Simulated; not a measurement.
# The (31-42) surface of hcp Be in its 1x1 cell, outermost plane spacing 0.17 Å in the ideal cut

The numbers are results of PBE (plane waves to 420 eV, PAW), not measurements.

Model: 42-atom slab, 10.6 Å thick at the start, 7x7x1 mesh, Fermi-Dirac 0.1 eV, dipole correction, all atoms relaxed; held to the start's symmetry, so lower structures may exist; no spin, no spin-orbit, no U.

```json
{
 "surface energy (mean of both faces)": "2.18 J/m^2",
 "surface_energy_before_relaxation": "2.28 J/m²",
 "work_function_of_the_top_face": "4.68 eV",
 "energy_released_by_relaxation": "0.37 eV",
 "cost": "around 8 core-minutes (rough)"
}
```
